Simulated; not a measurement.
Consider the strain energy of Zn, cell A over cell B. The value is E(A) − E(B), in meV per atom.

A: Zn (hcp, P6₃/mmc), 2 atoms in the cell, strained: lattice held at the given values, k-point mesh 19×19×10 on the run's own vectors.
```
Zn
1.0
    2.74346     0.00000     0.00000
   -1.37173     2.37590     0.00000
    0.00000     0.00000     4.66388
Zn
2
Cartesian
  0.00000   0.00000   0.00000
  0.00000   1.58394   2.33194
```

B: Zn (hcp, P6₃/mmc), 2 atoms in the cell, strained: lattice held at the given values, k-point mesh 20×20×9 on the run's own vectors.
```xyz
2
Lattice="2.6643 0.0000 0.0000 -1.3322 2.3074 0.0000 0.0000 0.0000 4.9450" Properties=species:S:1:pos:R:3 pbc="T T T"
Zn     0.0000     0.0000     0.0000
Zn     0.0000     1.5383     2.4725
```

Computed with an electronic-structure code (plane waves, PAW), the program's default PAW set, cutoff 420 eV, 500 eV for r2SCAN. The structures are at rest with PBE, within the held lattices; other levels are single points on them. Neutral cells; Fermi-Dirac smearing of at most 0.10 eV in the solids, energies taken to zero width. The lattices are those relaxed with PBE or held as stated, so at other levels the solids can be strained, which adds to the spread. A dispersion term (D3(BJ), or D4 for r2SCAN) was computed beside these levels and is taken off wherever the name lacks it. Static lattices, no vibrational contributions.

Problem. Predict the value from PBE.

Solution. 9 meV/atom for A less B, so Zn (hcp, P6₃/mmc) (B) lies lower.

Problem. How does the value move with the functional?

Solution. 
| Level | value (meV/atom) | less PBE |
|---|---|---|
| r2SCAN | 14 | 5 |

The levels span 5 meV/atom, from PBE (9) to r2SCAN (14).

The program is a quantum-chemistry and plane-wave code.
